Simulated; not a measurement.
Band offsets of HgSe less CdS at a (001) junction, both in the zinc blende type (CdS held in this type, which need not be the stable form) on the lattice of CdS, plain interfaces, from a 6/6 superlattice relaxed at PBE. Unstrained HgSe is a semimetal with inverted bands; here it is squeezed in the plane to fit CdS, and "type I" holds only for this strained layer at the level named. Every level ran on that geometry; hybrids on coarser meshes.

Levels used, each named beside its values: PBE (plane waves to 420 eV, PAW); HSE06 (plane waves to 420 eV, PAW); HSE06 with spin-orbit coupling (plane waves to 420 eV, PAW). Geometries and values that name no level are of the first. Values not marked SOC have no spin–orbit coupling. Its k-point mesh 7×7×1, Fermi–Dirac width 0.01 eV. HSE06 ran on meshes of its own (5×5×4, 5×5×3, 4×4×1, 4×4×3); its edges and gaps are taken over the mesh and over extra points off it, mostly where PBE has its edges.

```csv
level,valence offset (eV),conduction offset (eV),alignment
HSE06,+1.18,–,–
HSE06+SOC,+1.20,-0.73,type I
```

A dash means that no conduction offset or alignment could be assigned; the valence offset in that row is tentative too.

Problem. Why is there no PBE row?

Solution. PBE closes the gap of the strained HgSe, whose bands overlap slightly, so band counts don't tell its edges and its line-up can't be trusted.
